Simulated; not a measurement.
Method: PBE (plane waves to 420 eV, PAW).

Planar average of the electrostatic potential across the slab, in eV from the highest filled level, for O on the 1x1 (10-10) surface of wurtzite AlN (cut with top plane Al + N), one in a 1x1 cell, started at the site 'hollow Al-Al-N-N':

(z (Å), V (eV)): (5.34, 4.28); (5.64, 4.28); (5.94, 4.28); (6.23, 4.28); (6.53, 4.28); (6.83, 4.28); (7.12, 4.27); (7.42, 4.25); (7.72, 4.21); (8.02, 4.12); (8.31, 3.91); (8.61, 3.44); (8.91, 2.37); (9.20, -0.44); (9.50, -4.96); (9.80, -8.07); (10.09, -9.23); (10.39, -9.50); (10.69, -8.66); (10.98, -5.35); (11.28, -1.58); (11.58, -0.31); (11.88, -2.26); (12.17, -5.57); (12.47, -7.84); (12.77, -8.69); (13.06, -8.71); (13.36, -7.78); (13.66, -5.34); (13.95, -2.12); (14.25, -0.60); (14.55, -2.12); (14.84, -5.26); (15.14, -7.59); (15.44, -8.56); (15.73, -8.63); (16.03, -7.77); (16.33, -5.58); (16.62, -2.46); (16.92, -0.66); (17.22, -1.85); (17.52, -5.10); (17.81, -7.87); (18.11, -9.49); (18.41, -9.54); (18.70, -7.95); (19.00, -4.96); (19.30, -1.48); (19.59, -0.36); (19.89, 0.13); (20.19, 1.65); (20.48, 4.13); (20.78, 5.97); (21.08, 6.37); (21.38, 6.51); (21.67, 6.55); (21.97, 6.57); (22.27, 6.57); (22.56, 6.57); (22.86, 6.57); (23.16, 6.57); (23.45, 6.57); (23.75, 6.57); (24.05, 6.57); (24.34, 6.57)

Slab: 17 atoms, 8.9 Å thick at the start under the adsorbate (thin: gaps and levels are the slab's own); k 6x4x1, smearing 0.01 eV, dipole-corrected; 8 atoms held, the rest relaxed; no symmetry held; spin-polarised, no spin-orbit, no U, no dispersion correction. The starting moment vanished. At the end it is bonded to Al + N. In PBE it is, or lies within 0.03 eV of, the lowest of the starts that converged.

### Question
The surface cell has an area of 15.71 Å². What dipole along the normal does the step between the two vacuum levels imply?

### Answer
the top vacuum level lies 2.29 eV above the bottom one; p = −ε₀ A ΔV (ε₀ = 0.005526 e/(V·Å)) gives -0.20 e·Å a cell.
